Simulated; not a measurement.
The starting structures come from a database of crystals and need not be the phases stable at ambient conditions.

Given:

```yaml
crystal:
  lattice:
    - [3.76694, 0.00000, 0.00000]
    - [1.88347, 6.15358, 0.00000]
    - [0.00000, 1.92833, 6.32896]
  atoms:
    - { symbol: Ti, position: [0.80471, 0.39058, 0.71624] }
    - { symbol: Ti, position: [0.19529, 0.60942, 0.28376] }
    - { symbol: Ti, position: [0.09993, 0.80014, 0.71040] }
    - { symbol: Ti, position: [0.90007, 0.19986, 0.28960] }
    - { symbol: O, position: [0.05835, 0.88330, 0.36998] }
    - { symbol: O, position: [0.94165, 0.11670, 0.63002] }
    - { symbol: O, position: [0.63807, 0.72386, 0.70660] }
    - { symbol: O, position: [0.36193, 0.27614, 0.29340] }
    - { symbol: O, position: [0.13281, 0.73438, 0.00471] }
    - { symbol: O, position: [0.86719, 0.26562, 0.99529] }
    - { symbol: O, position: [0.73651, 0.52698, 0.34750] }
    - { symbol: O, position: [0.26349, 0.47302, 0.65250] }
```

Space group of this cell: C2/m. The cell is taken as given; by r2SCAN its mean pressure is -5.6 GPa.

The current runs along the normal of the first two printed vectors. All runs by the program, plane waves and PAW, without spin-orbit coupling; the base is r2SCAN.

```
run                                                      mean pressure (GPa)    gap (eV)  mid-gap κ (1/Å)
-------------------------------------------------------  -------------------  ----------  ---------------
base                                                                    -5.6        3.11            0.382
all lengths scaled by 0.98                                               7.6  (withheld)       (withheld)
all lengths scaled by 1.02                                             -15.6  (withheld)       (withheld)
lengths across the current scaled by 0.98, ions clamped                  2.8        3.24            0.383
lengths across the current scaled by 1.02, ions clamped                -12.3        2.97            0.381
lengths along the current scaled by 0.97, ions clamped                   1.3        3.24            0.386
lengths along the current scaled by 1.03, ions clamped                 -10.9  (withheld)       (withheld)
```

### Question
Some entries are withheld; supply them.

### Answer

- all lengths scaled by 0.98, gap (eV): 3.35
- all lengths scaled by 0.98, mid-gap κ (1/Å): 0.385
- all lengths scaled by 1.02, gap (eV): 2.89
- all lengths scaled by 1.02, mid-gap κ (1/Å): 0.377
- lengths along the current scaled by 1.03, ions clamped, gap (eV): 2.95
- lengths along the current scaled by 1.03, ions clamped, mid-gap κ (1/Å): 0.377
